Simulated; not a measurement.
## Report: zincblende BeSe (F-43m), uniaxial stress along [001]

Cell and atoms are relaxed with PBEsol to each stress (compression positive); bands and masses by PBEsol with spin-orbit coupling, rigid bands (plane waves, PAW). Strains are changes of length against the unloaded cell.

BeSe is taken in the cubic space group F-43m (No. 216), the zinc blende structure, Pearson symbol cF8. Conventional cell: a = b = c = 5.129 Å, α = β = γ = 90.00°. Be on 4a sees 4 Se at 2.221 Å (tetrahedral). Se on 4c sees 4 Be at 2.221 Å (tetrahedral). (Neighbours: up to the widest gap in distance over summed covalent radii, below 1.35, at either atom; cation-cation and far metal-metal contacts left out.)
(The calculation used a cell of 2 atoms; values per cell refer to that cell.)

```json
[
 {"stress (GPa)": "-2.00", "strain [001] (%)": "1.95", "strain [100] (%)": "-0.54", "gap (eV)": "2.237", "mₑ* [001]": "0.28", "mₑ* [100]": "0.41", "mₕ* [001]": "0.62", "mₕ* [100]": "0.52"},
 {"stress (GPa)": "-1.00", "strain [001] (%)": "0.99", "strain [100] (%)": "-0.28", "gap (eV)": "2.280", "mₑ* [001]": "0.28", "mₑ* [100]": "0.41", "mₕ* [001]": "0.63", "mₕ* [100]": "0.57"},
 {"stress (GPa)": "0", "strain [001] (%)": "0", "strain [100] (%)": "0", "gap (eV)": "2.322", "mₑ* [001]": "0.35", "mₑ* [100]": "0.35", "mₕ* [001]": "0.56", "mₕ* [100]": "0.56"},
 {"stress (GPa)": "1.00", "strain [001] (%)": "-1.01", "strain [100] (%)": "0.31", "gap (eV)": "2.227", "mₑ* [001]": "0.75", "mₑ* [100]": "0.28", "mₕ* [001]": "0.55", "mₕ* [100]": "0.59"},
 {"stress (GPa)": "2.00", "strain [001] (%)": "-2.05", "strain [100] (%)": "0.63", "gap (eV)": "2.125", "mₑ* [001]": "0.82", "mₑ* [100]": "0.28", "mₕ* [001]": "0.46", "mₕ* [100]": "0.56"}
]
```

[001] is the direction of the load; [010] strains as [100]. Masses are conductivity masses at 300 K in electron masses.

Q: From the two loads next to zero, find the Young modulus and the ratio of transverse to axial strain.

A: Between -1.00 and 1.00 GPa the strain along [001] changes by -2.00 % and that along [100] by 0.59 %. The modulus is 2.00/0.0200 = 100 GPa and the ratio of the strains 0.30 (PBEsol, atoms relaxed). Along [001] C₁₁ = E(1 − ν)/((1 + ν)(1 − 2ν)) and C₁₂ = C₁₁ν/(1 − ν), which gives C₁₁ ≈ 133 GPa and C₁₂ ≈ 56 GPa.

Q: How fast does the gap move on either side of zero load?

A: Under tension, (2.280 − 2.322) eV over -1.00 GPa = 42 meV/GPa, or about -4.2 eV per unit strain; under compression, (2.227 − 2.322) eV over 1.00 GPa = -95 meV/GPa, or about 9.4 eV per unit strain. The two slopes part by 137 meV/GPa; gaps are resolved to about 0.01 eV, which allows 20 meV/GPa, so they differ, even in sign: the gap has a turning point near zero load.

Q: Take the carrier density and the relaxation time as fixed, so that ρ ∝ m*. What gauge factor (Δρ/ρ)/ε follows for current along [001] at the loads next to zero?

A: electrons at -1.00 GPa: (0.28/0.35 − 1)/0.0099 ≈ -20; electrons at 1.00 GPa: (0.75/0.35 − 1)/-0.0101 ≈ -110. These are means over a finite load; the small-strain gauge factor differs, most where the load has already emptied the upper valleys or bands. Holes aren't listed: their mass along [001] rises from 0.56 to 0.63 at -1.00 GPa, but at 1.00 GPa it moves too little for a resolved gauge factor. The change of shape, which adds a term of order 1 to 2, and that of the scattering between valleys or bands are left out.

Masses are those of dilute carriers in rigid bands with one relaxation time, without polarons. Third decimals of gaps are kept for the arithmetic. Every relaxation keeps the zincblende phase (space group I-4m2 under this load), so a transition, a distortion that breaks the symmetry or fracture can't show.
